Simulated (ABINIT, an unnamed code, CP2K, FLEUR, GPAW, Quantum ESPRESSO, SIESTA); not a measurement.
# Code comparison for LiAsF₆ (R-3, 8 atoms in the cell)

Self-consistent single point, at a second geometry (lattice scaled by 0.98). First geometry:

```
LiAsF6
1.0
    2.47442     1.42860     4.37938
   -2.47442     1.42860     4.37938
    0.00000    -2.85721     4.37938
Li As F
1 1 6
Direct
  0.50000   0.50000   0.50000
  0.00000   0.00000   0.00000
  0.88810   0.64998   0.22923
  0.11190   0.35002   0.77077
  0.22923   0.88810   0.64998
  0.77077   0.11190   0.35002
  0.64998   0.22923   0.88810
  0.35002   0.77077   0.11190
```

Shared settings, as the unnamed code writes them: kpoints.mp_grid.grid = 4 4 4; scf.occupations.method = fixed. Potentials and cutoffs stand in the table.

| code | model | ΔF from the first geometry (meV/atom) | pressure (GPa) | largest force (eV/Å) | gap on the mesh (eV) | cutoff |
|---|---|---|---|---|---|---|
| GPAW | PBEsol, GPAW PAW datasets PBEsol (made by gpaw-setup) | 18.1 | – | 0.864 | 5.981 | 950 eV |
| ABINIT | PBEsol, norm-conserving pseudopotentials (PseudoDojo nc-sr-04 PBEsol standard) | 6.5 | 5.32 | 0.420 | 5.944 | 42 Ha |
| SIESTA | GGA PBEsol, numerical atomic orbitals DZP, PseudoDojo PBEsol standard norm-conserving potentials (rewritten from UPF to PSML) | 31.5 | 12.01 | 2.096 | 5.464 | grid 400 Ry |
| unnamed code | PBEsol, PAW files made with PBE | 7.3 | 4.97 | 0.428 | 6.000 | default |
| FLEUR | PBEsol, all-electron FLAPW (FLEUR), scalar-relativistic valence | 3.6 | – | 0.543 | 6.033 | Kmax 4.7 1/bohr |
| Quantum ESPRESSO | PBEsol, GBRV 1.5 ultrasoft (PBESOL) pseudopotentials | 24.6 | 9.66 | 1.187 | 5.915 | 40 Ry |
| CP2K | PBEsol, GPW, DZVP-MOLOPT-SR-GTH basis, GTH-PBE potentials (GTH_POTENTIALS) | 28.3 | 10.72 | 1.146 | 5.726 | grid 550 Ry |

For the unnamed code (by 0.5 GPa) and Quantum ESPRESSO (by 0.5 GPa) the energy change implies a higher mean pressure, against the two pressures, than for the other programs: a sign of finite-basis (Pulay) stress.

A dash marks a value that a program does not give, or that is left out as unsure.

Gaps are read on the mesh.

The spread over the programs that give each value: ΔF from the first geometry within 27.9 meV/atom; pressure within 7.04 GPa; largest force within 1.676 eV/Å; gap on the mesh within 0.569 eV.

SIESTA and CP2K use small atom-centred bases, whose incompleteness enters pressures, forces and empty levels differently from a plane-wave cutoff. FLEUR treats all electrons, but the usual bases taken here (sphere radii, linearisation, local orbitals, empty states) were not tested for convergence, so the values are no reference for the others. The unnamed code's pressure is given at a fixed set of plane waves, as the other plane-wave codes print theirs; with its correction for the finite basis it is 5.54 GPa (the shift of 0.56 GPa shows how far the cutoff is from converged). The pressure of GPAW is left out: its cutoff lies under the one at which its stress was checked. In the pressure, SIESTA (by 6.69), Quantum ESPRESSO (by 4.35) and CP2K (by 5.41) lie more than 1 GPa from the median of the plane-wave programs. In the gap, SIESTA (by 0.498) and CP2K (by 0.236) lie more than 0.12 eV from the median of the plane-wave programs.

The starting cell comes from a database of computed structures (which also holds hypothetical and non-ambient phases and stackings), without a prior relaxation at this level. Its lattice was rescaled by a random factor within 2.5 % of one. For this run, on top of that: lattice scaled by 0.98.

Keys are those of the unnamed code.
